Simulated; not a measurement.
Data:

```
KBr
1.0
    0.00000     3.35273     3.36950
    3.35273     0.00000     3.36950
    3.35273     3.35273     0.00000
K Br
1 1
Cartesian
  0.00000   0.00000   0.00000
  3.35273   3.35273   3.36950
```

No spin polarisation.

The values are results of Kohn–Sham DFT with the PBE functional, run with PAW and 420 eV plane waves, no spin-orbit coupling, not measurements. k-mesh 9×9×9 (Γ-centred); smearing 0.05 eV (Fermi–Dirac).

### Question
Predict the band gap and pressure.

### Answer
The band gap is 4.30 eV and the pressure (mean of the normal stresses, compression positive) comes out as -0.7 kbar.

The cells carry an imposed strain or load. Whether these cells are dynamically stable was not tested. The cell was made from KBr in the rock salt structure (space group Fm-3m, No. 225) by this change: uniaxial strain ε_zz = +0.50 %.
